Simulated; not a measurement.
Take TlBiS2 (space group R-3m, No. 166; a = 4.085 Å, c = 21.704 Å (hexagonal axes)) as the base. Axes: x lies along a and z along c of the hexagonal cell.

It is then changed as follows: uniaxial strain ε_yy = −0.96 %, all other strain components held at zero, atoms relaxed at fixed cell.

Levels (PAW): PBEsol (420 eV, scalar-relativistic without spin-orbit coupling); PBEsol+SOC (420 eV, spin-orbit coupling included).

The geometry is relaxed with PBEsol.

PBEsol band gap: 0.14 eV
PBEsol pressure: 0.5 GPa

Problem. Predict the band gap and pressure from PBEsol+SOC.

Solution. The band gap goes from 0.14 eV to zero; the pressure is nearly the same (0.5 GPa against 0.4 GPa).

Single points use the geometry relaxed with PBEsol. Differences between runs with and without spin-orbit coupling are approximate. Spin-orbit coupling, missing from the scalar runs, can matter with Bi and Tl. Stability against distortions was not tested. Gaps under 0.05 eV, about the width of the smearing, are given as zero. A zero or small gap of TlBiS2 can be the functional's error rather than a property of the material.
